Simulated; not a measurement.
# Be2C, response to strain

Take Be2C (space group Fm-3m, No. 225) as the base.

```yaml
crystal:
  lattice:
    - [0.00000, 2.15532, 2.15532]
    - [2.15532, 0.00000, 2.15532]
    - [2.15532, 2.15532, 0.00000]
  atoms:
    - { symbol: Be, position: [0.25000, 0.25000, 0.25000] }
    - { symbol: Be, position: [0.75000, 0.75000, 0.75000] }
    - { symbol: C, position: [0.00000, 0.00000, 0.00000] }
```

Cartesian axes are those of the cell as printed.

Strains are applied to the cell and any free atomic positions relax; under biaxial strain the out-of-plane vector relaxes too.

The values are results of DFT with PBEsol, PAW potentials and a 420 eV plane-wave cutoff, no spin-orbit coupling, not measurements.

Notes on the quantities. pressure: mean of the normal stresses, compression positive.

```csv
variant,pressure,band gap
base,0.01 GPa,1.08 eV
"biaxial strain −2.08 %, plane normal [111], relaxed out of plane",8.15 GPa,1.04 eV
"biaxial strain −1.67 %, plane normal [111], relaxed out of plane",6.43 GPa,1.05 eV
"biaxial strain −1.25 %, plane normal [111], relaxed out of plane",4.72 GPa,1.06 eV
"biaxial strain −0.83 %, plane normal [111], relaxed out of plane",3.08 GPa,1.07 eV
"biaxial strain −0.42 %, plane normal [111], relaxed out of plane",1.53 GPa,1.07 eV
"biaxial strain +0.42 %, plane normal [111], relaxed out of plane",-1.47 GPa,1.06 eV
"biaxial strain +0.83 %, plane normal [111], relaxed out of plane",-2.85 GPa,1.05 eV
"biaxial strain +1.25 %, plane normal [111], relaxed out of plane",-4.21 GPa,1.03 eV
"biaxial strain +2.50 %, plane normal [111], relaxed out of plane",-7.96 GPa,0.99 eV
```

Semilocal Kohn–Sham gaps tend to fall short of experiment. Whether these cells are dynamically stable was not tested.
